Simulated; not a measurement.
A structure of hcp Hf (0 0 1) on wurtzite AlN (0 0 1) (film strained to the substrate, started from cuts of the bulks and a machine-learned relaxation; slabs Al6N6 and Hf4, which can lie off the formulas) off equilibrium:

```xyz
16
Lattice="3.1303 0.0000 0.0082 1.5651 2.7109 -0.0492 1.3753 0.3730 25.7784" Properties=species:S:1:pos:R:3 pbc="T T T"
Al     1.6025     0.6773     1.0129
Al     3.1629     1.6488     3.5350
N      1.5990     0.7339     3.0101
N      3.1600     1.6686     5.4501
Al     1.5932     0.7755     6.0771
Al     3.1502     1.7163     8.5677
N      1.5867     0.8022     7.9773
N      3.1451     1.7381    10.4791
Al     1.5785     0.8443    11.0776
Al     3.1417     1.7930    13.5704
N      1.5775     0.8765    12.9856
N      3.1404     1.8683    15.4598
Hf     3.1287     0.0984    16.6245
Hf     4.6351     1.2187    19.3089
Hf     3.0473     0.6425    21.9166
Hf     4.5541     1.7467    24.5096
```

Level of theory: PBE (plane waves to 420 eV, PAW). Spin–orbit coupling is left out; the runs are not spin-polarised. Its k-point mesh 11×11×1, Fermi–Dirac width 0.05 eV.

What forces act on the atoms (eV/Å, in the order given), and what is the pressure?


```
atom      Fx      Fy      Fz
----  ------  ------  ------
Al1    0.009  -0.111   0.721
Al2    0.000  -0.048   0.456
N3     0.005  -0.067  -1.153
N4    -0.005   0.014   0.187
Al5   -0.003  -0.003  -0.343
Al6    0.002  -0.007  -0.078
N7     0.001  -0.001   0.206
N8     0.003   0.004  -0.190
Al9    0.007   0.025   0.166
Al10  -0.008   0.021  -0.252
N11   -0.001   0.043   0.071
N12   -0.034  -0.020   1.539
Hf13  -0.002   0.105  -1.243
Hf14   0.011   0.061   0.038
Hf15  -0.007  -0.078  -0.093
Hf16   0.024   0.062  -0.032
```

Pressure: 1.76 GPa.
